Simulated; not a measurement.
Hops of point defects in TiO2 (Pbcn), each between lowest sites run for its defect: PBE bands (plane waves to 420 eV, PAW, climbing-image NEB) beside the CHGNet universal potential on its own band (it has no charge state). Static nuclei, no finite-size correction. The rows are a random draw from the bands that converged and passed our checks of state and shape. Saddle orders were checked for a part of the study's bands only and are not shown. Vacancies start on their lattice site; split forms were not set up. Charge states are imposed.

| Row | Defect | Route | Hop (Å) | Cell and PBE mesh | CHGNet k-points | PBE barrier x (eV) | CHGNet barrier y (eV) |
|---|---|---|---|---|---|---|---|
| 1 | interstitial Li, charge +1 | Li moves farthest | 3.60 | 96 sites, Γ | none | 2.13 | 1.71 |
| 2 | Ti vacancy, charge -4 | a nearby Ti jumps into the vacancy | 2.75 | 96 sites, Γ | none | 1.75 | 1.60 |
| 3 | O vacancy, charge +2 | a nearby O jumps into the vacancy | 2.70 | 96 sites, Γ | none | 1.08 | 0.85 |
| 4 | interstitial O, charge -2 | O moves farthest | 0.89 | 96 sites, Γ | none | 0.27 | 0.13 |
| 5 | interstitial Li, charge +1 | Li moves farthest | 2.77 | 96 sites, Γ | none | 1.10 | 0.86 |
| 6 | O vacancy, charge +2 | a nearby O jumps into the vacancy | 2.33 | 96 sites, Γ | none | 1.33 | ? |

Fit a straight line y = a x + b to rows 1 to 5, predict row 6, and compare with the computed value.

Means: x̄ = 1.266, ȳ = 1.030 eV. Sums: Sxx = 2.035, Sxy = 1.821 eV². So a = Sxy/Sxx = 0.895 and b = ȳ − a x̄ = -0.103 eV, with a scatter of 0.10 eV about the line. Row 6: 0.895 × 1.33 − 0.103 ≈ 1.09 eV. The computed CHGNet value is 1.19 eV, +0.10 eV from the line, within the scatter. The line only summarises these rows of one host.
